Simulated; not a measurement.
Consider a 16-atom supercell of TiAl (space group P4/mmm, No. 123) at its relaxed geometry.

```xyz
16
Lattice="5.6258 0.0000 -4.0587 0.0000 5.6258 -4.0587 0.0000 5.6258 4.0587" Properties=species:S:1:pos:R:3 pbc="T T T"
Al     1.4064     7.0322    -2.0294
Al     1.4064     4.2193     2.0294
Al     1.4064     1.4064    -2.0294
Al     1.4064     4.2193    -2.0294
Al     4.2193     4.2193    -2.0294
Al     4.2193     4.2193    -6.0881
Al     4.2193     7.0322    -2.0294
Al     4.2193     1.4064    -2.0294
Ti     0.0000     0.0000     0.0000
Ti     0.0000     2.8129     0.0000
Ti     0.0000     5.6258     0.0000
Ti     0.0000     8.4386     0.0000
Ti     2.8129     2.8129    -4.0587
Ti     2.8129     2.8129     0.0000
Ti     2.8129     5.6258    -4.0587
Ti     2.8129     5.6258     0.0000
```

Level of theory: Kohn–Sham DFT with the r2SCAN functional, run with PAW and 500 eV plane waves, no spin-orbit coupling, earlier PAW set.

Before the change:

| Property | Value |
|---|---|
| Pressure | 0.0 GPa |
| Mean distance from the defect site to its nearest host atoms | 2.81 Å |

One thing is altered: one Al atom is replaced by Tl, atoms relaxed at fixed cell, starting from a slightly rattled geometry.

Tabulated Pauling electronegativity and covalent radius: Al 1.61, 1.21 Å; Tl 1.62, 1.45 Å.

Task: What happens to the pressure, largest displacement of a host atom from its site in the perfect cell and mean distance from the defect site to its nearest host atoms?

Result: The pressure goes from zero to 3.0 GPa; the largest displacement of a host atom from its site in the perfect cell comes out as 0.09 Å; the mean distance from the defect site to its nearest host atoms increases by 0.012 Å to 2.83 Å.

In so small a cell the defect repeats every few ångströms: this is an ordered compound, not a dilute defect. The final runs are not spin-polarised. The defect cell is not spin-polarised.
